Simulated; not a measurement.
**A computed series for SrCl2: response to strain**

Consider SrCl2 in the fluorite structure (space group Fm-3m, No. 225; a = 6.908 Å).

Strains are applied to the cell and any free atomic positions relax.

All numbers come from Kohn–Sham DFT with the PBEsol functional, run with PAW and 420 eV plane waves, no spin-orbit coupling.

Notes on the quantities. energy relative to the base: free energy F.

```csv
case,energy relative to the base,electron mass,shortest interatomic distance,gap character
base,0 meV/atom,0.37 mₑ (at Γ),2.991 Å,"indirect, X → Γ"
isotropic strain −3.00 %,+30 meV/atom,"0.91 mₑ along k, 0.59 mₑ across (at X)",2.901 Å,direct at X
isotropic strain −1.50 %,+7.0 meV/atom,"0.94 mₑ along k, 0.60 mₑ across (at X)",2.946 Å,direct at X
isotropic strain −1.00 %,+3.1 meV/atom,"0.95 mₑ along k, 0.61 mₑ across (at X)",2.961 Å,direct at X
isotropic strain −0.50 %,+0.8 meV/atom,0.38 mₑ (at Γ),2.976 Å,"indirect, X → Γ"
isotropic strain +0.50 %,+0.7 meV/atom,0.37 mₑ (at Γ),3.006 Å,"indirect, X → Γ"
isotropic strain +1.50 %,+6.3 meV/atom,0.38 mₑ (at Γ),3.036 Å,"indirect, X → Γ"
isotropic strain +2.00 %,+11 meV/atom,0.38 mₑ (at Γ),3.051 Å,"indirect, X → Γ"
isotropic strain +2.50 %,+17 meV/atom,0.38 mₑ (at Γ),3.066 Å,"indirect, X → Γ"
isotropic strain +3.00 %,+24 meV/atom,0.38 mₑ (at Γ),3.081 Å,"indirect, X → Γ"
```

Effective masses come from finite differences of ±0.01 Å⁻¹. Along k means along the line from Γ to the band edge. No phonon test of stability was made.
